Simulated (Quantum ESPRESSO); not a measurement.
**A series of runs on ZnSnO₃ (R3c, 10 atoms in the cell)**

```
ZnSnO3
1.0
    2.67544     1.54467     4.74148
   -2.67544     1.54467     4.74148
    0.00000    -3.08934     4.74148
Zn Sn O
2 2 6
Direct
  0.28407   0.28407   0.28407
  0.78407   0.78407   0.78407
  0.00184   0.00184   0.00184
  0.50184   0.50184   0.50184
  0.89277   0.21281   0.60710
  0.60710   0.89277   0.21281
  0.21281   0.60710   0.89277
  0.10710   0.71281   0.39277
  0.71281   0.39277   0.10710
  0.39277   0.10710   0.71281
```

Base run A: Quantum ESPRESSO 7.5 with PBE, PSlibrary PAW (PBE) pseudopotentials, self-consistent single point.

Its settings: ecutwfc = 55 Ry; ecutrho = 330 Ry; occupations = smearing; smearing = fd; degauss = 0.00147 Ry; K_POINTS = automatic 5 5 5 0 0 0; conv_thr = 1e-09 Ry.

The starting cell comes from a database of computed structures (which also holds hypothetical and non-ambient phases and stackings), without a prior relaxation at this level.

ΔF is the free energy per atom less that of run A. 

Run A gave: pressure (GPa) -1.18; largest force (eV/Å) 0.090; gap on the mesh (eV) 1.034; k-points 19.

Runs:
- B: K_POINTS = automatic 2 2 2 0 0 0
- C: K_POINTS = automatic 3 3 3 0 0 0
- D: K_POINTS = automatic 4 4 4 0 0 0

Question: What does run B change against A?

Answer: The free energy rises by 13.1 meV/atom, the pressure goes from -1.18 to -1.50 GPa, the largest force goes from 0.090 to 0.100 eV/Å and the gap on the mesh moves little (1.034 to 1.024 eV).

Question: What does run C change against A?

Answer: The free energy rises by 1.3 meV/atom, the pressure moves little (-1.18 to -1.25 GPa), the largest force hardly changes (0.090 to 0.088 eV/Å) and the gap on the mesh moves little (1.034 to 1.032 eV).

```
run  ΔF (meV/atom)  pressure (GPa)  largest force (eV/Å)  gap on the mesh (eV)  k-points
---  -------------  --------------  --------------------  --------------------  --------
A             0.00           -1.18                 0.090                 1.034        19
B             13.1           -1.50                 0.100                 1.024         4
C             1.31           -1.25                 0.088                 1.032         6
D             0.16           -1.20                 0.090                 1.033        13
```
